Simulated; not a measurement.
Take MoS$_{2}$ in the 3R-MoS2 type structure (space group R3m, No. 160; layered, stacked along the Cartesian z axis) as the base.

```xyz
3
Lattice="1.5877 0.9167 6.1953 -1.5877 0.9167 6.1953 0.0000 -1.8333 6.1953" Properties=species:S:1:pos:R:3 pbc="T T T"
Mo     0.0000     0.0000     0.0001
S      0.0000     0.0000    13.9450
S      0.0000     0.0000    10.8357
```

Cartesian axes are those of the cell as printed.

Method: r2SCAN+rVV10 (plane waves to 500 eV, PAW, spin-orbit coupling left out), earlier PAW set.

Before the change:

| Quantity | Value |
|---|---|
| Hole mass | 0.85 mₑ along k, 0.69 mₑ across (at T) |
| Gap character | indirect, T → k = (0.167, -1/2, -0.167) in the run's primitive reciprocal basis |
| Band gap | 1.02 eV |

Modification: biaxial strain −2.36 %, plane normal [001], relaxed out of plane (Cartesian); in-plane vectors clamped, the third vector and the atoms free.

### Question
How does this affect the hole mass, gap character and band gap?

### Answer
The hole mass becomes 0.72 mₑ along k, 0.98 mₑ across (at T) (base: 0.85 mₑ along k, 0.69 mₑ across (at T)); the gap character changes from indirect, T → k = (0.167, -1/2, -0.167) in the run's primitive reciprocal basis to indirect, T → Γ–S₀ (56 % along); the band gap goes up by 0.13 eV, from 1.02 eV to 1.15 eV.

Masses are band curvatures over ±0.01 Å⁻¹ around the edge. Along k means along the line from Γ to the band edge. No phonon test of stability was made.

The program is an electronic-structure code.
